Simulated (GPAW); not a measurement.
GPAW run on C (Fd-3m, 2 atoms in the cell): self-consistent single point.

Level of theory: PBEsol, GPAW PAW datasets PBEsol (made by gpaw-setup) (plane waves; GPAW).

```yaml
crystal:
  lattice:
    - [0.00000, 1.75545, 1.75545]
    - [1.75545, 0.00000, 1.75545]
    - [1.75545, 1.75545, 0.00000]
  atoms:
    - { symbol: C, position: [0.50000, 0.50000, 0.50000] }
    - { symbol: C, position: [0.75000, 0.75000, 0.75000] }
```

Reference input (self-consistent single point, DFT PBE, plane waves, GPAW PAW datasets PBE (gpaw-data 1.0.1)): mode = pw; ecut = 950 eV; xc = PBE; kpts = 13 13 13; mesh shift (steps) = 0 0 0; occupations.name = fermi-dirac; occupations.width = 0.05 eV; nbands = -4; convergence.density = 1e-05 e/electron; convergence.energy = 1e-05 eV/electron; convergence.bands = -2; symmetry.symmorphic = false. This run's input differs from it in these lines:

```diff
@@ -13,3 +13,3 @@
 calc = GPAW(mode={'name': 'pw', 'ecut': 950},
-            xc='PBE',
+            xc='PBEsol',
             kpts=(13, 13, 13),
```

Its files differ too (potentials: GPAW PAW datasets PBEsol (made by gpaw-setup)).

Output (repeated stretches shortened):

```
     iter     time        total  log10-change:
                         energy   eigst   dens
iter:   1 --:--:--   -19.888421   +1.23
iter:   2 --:--:--   -19.805957   +0.13  -0.83
iter:   3 --:--:--   -19.331132   +0.34  -0.85
iter:   4 --:--:--   -19.336733   -0.86  -1.32
iter:   5 --:--:--   -19.273448   -1.96  -1.29
iter:   6 --:--:--   -19.253963   -2.10  -1.55
iter:   7 --:--:--   -19.254414   -3.39  -1.94
iter:   8 --:--:--   -19.249694   -2.46  -1.92
iter:   9 --:--:--   -19.249447   -3.26  -2.52
iter:  10 --:--:--   -19.249384   -3.87  -2.85
iter:  11 --:--:--   -19.249376c  -4.63  -3.27
iter:  12 --:--:--   -19.249374c  -5.11  -3.67
iter:  13 --:--:--   -19.249374c  -6.22  -5.16c
iter:  14 --:--:--   -19.249374c  -7.00  -5.36c
iter:  15 --:--:--   -19.249374c  -7.94c -5.47c
Converged after 15 iterations.

Dipole moment: (2.124113, 2.124113, 2.124113) |e|*Ang

Energy contributions relative to reference atoms: (reference = -2045.923931)

Kinetic:        +21.575870
Potential:      -19.490616
External:        +0.000000
XC:             -21.373396
Entropy (-ST):   -0.000000
Local:           +0.038769
SIC:             +0.000000
--------------------------
Free energy:    -19.249374
Extrapolated:   -19.249374

Showing only first 2 kpts
 Kpt  Band  Eigenvalues  Occupancy
  0     2     12.84180    2.00000
  0     3     12.84180    2.00000
  0     4     18.51736    0.00000
  0     5     18.51736    0.00000

  1     2     11.99155    2.00000
  1     3     12.32083    2.00000
  1     4     18.34116    0.00000
  1     5     19.56451    0.00000

Fermi level: 14.21525

Gap: 4.118 eV
Transition (v -> c):
   [... lines left out ...]
Direct/indirect transitions are different
Direct gap: 5.676 eV
Transition at: (s=0, k=0, n=3, [0.00, 0.00, 0.00])
Energy (eV): -19.249374

Forces in eV/Ang:
  0 C    -0.00000   -0.00000   -0.00000
  1 C     0.00000   -0.00000    0.00000

Stress tensor:
    -0.108692     0.000000    -0.000000
     0.000000    -0.108692    -0.000000
    -0.000000    -0.000000    -0.108692
Stress (GPa, Voigt): [-17.4143 -17.4143 -17.4143  -0.      -0.       0.    ]
```

The run converged in 15 iterations. GPAW prints stress with tension positive. Against the reference run the gap on the mesh goes from 4.248 to 4.118 eV.

The negative stress means that the cell is compressed relative to its equilibrium volume at this level.

The starting cell comes from a database of computed structures (which also holds hypothetical and non-ambient phases and stackings), without a prior relaxation at this level. Its lattice was rescaled by a random factor within 2.5 % of one.
